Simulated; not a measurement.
The band gap in a series of structures.

Cell A: C (diamond, Fd-3m), 2 atoms in the cell, k-point mesh 16×16×16 on the run's own vectors.
```
C
1.0
    0.00000     1.77845     1.77845
    1.77845     0.00000     1.77845
    1.77845     1.77845     0.00000
C
2
Cartesian
  0.00000   0.00000   0.00000
  0.88922   0.88922   0.88922
```

Cell B: C (graphite, P6₃/mmc), 4 atoms in the cell, k-point mesh 18×18×6 on the run's own vectors.
```yaml
crystal:
  lattice:
    - [2.46494, 0.00000, 0.00000]
    - [-1.23247, 2.13470, 0.00000]
    - [0.00000, 0.00000, 6.72963]
  atoms:
    - { symbol: C, position: [0.00000, 0.00000, 0.25000] }
    - { symbol: C, position: [0.00000, 0.00000, 0.75000] }
    - { symbol: C, position: [0.33333, 0.66667, 0.25000] }
    - { symbol: C, position: [0.66667, 0.33333, 0.75000] }
```

Computed with an electronic-structure code (plane waves, PAW), the program's default PAW set, cutoff 420 eV, 500 eV for r2SCAN. The structures are at rest with PBE+D3(BJ); other levels are single points on them. Neutral cells; Fermi-Dirac smearing of at most 0.05 eV in the solids, energies taken to zero width. The lattices are those relaxed with PBE+D3(BJ), so at other levels the solids can be strained, which adds to the spread. A dispersion term ran beside these levels; it doesn't touch the electrons. Gaps are highest filled to lowest empty Kohn-Sham level on the run's k-point mesh, states of defects and surfaces included; edges off the mesh make the true gap smaller, and under 0.08 eV counts as none.

Q: Predict the band gap (eV) of each cell with r2SCAN.

A: 
| cell | r2SCAN |
|---|---|
| A | 4.37 (indirect) |
| B | none |

With r2SCAN the value of A exceeds that of B by 4.37 eV.

Q: How do the other levels compare?

A: 
```json
[
 {"cell": "A", "PBE": "4.16 (indirect)"},
 {"cell": "B", "PBE": "none"}
]
```

With PBE the value of A exceeds that of B by 4.16 eV.

The program is a first-principles code.
